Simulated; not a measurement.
Sc (model structure, started from the diamond type, Fd-3m, No. 227, 2 atoms in the cell): properties by level of theory

| level (code) | equilibrium lattice constant a (Å) | bulk modulus (GPa) | cohesive energy (eV/atom) |
|---|---|---|---|
| LDA | 5.990 | ___ | ___ |
| PBE | ___ | 8.53 | ___ |
| PBEsol | 6.258 | 16.1 | ___ |
| r²SCAN | ___ | 14.7 | ___ |

### Question
What belongs in the gaps?

### Answer

- LDA, bulk modulus (GPa): 9.01
- LDA, cohesive energy (eV/atom): 2.92
- PBE, equilibrium lattice constant a (Å): 6.494
- PBE, cohesive energy (eV/atom): 2.13
- PBEsol, cohesive energy (eV/atom): 2.51
- r²SCAN, equilibrium lattice constant a (Å): 6.330
- r²SCAN, cohesive energy (eV/atom): 1.82

Caveats: the bulk modulus is −V dP/dV from two relaxed cells at ±2 % in volume (LDA, PBE, PBEsol, r²SCAN). The program's density-functional and Hartree–Fock values are scalar-relativistic unless marked +SOC, with PAW data made under PBE.

The crystal itself was run without spin with r²SCAN; a magnetic state was not tried in these runs.

Computed values are for the static lattice.

A model structure was made by putting elements into a prototype or built by hand; it is no filed structure, need not be a known phase, and can be a saddle point held by its symmetry.
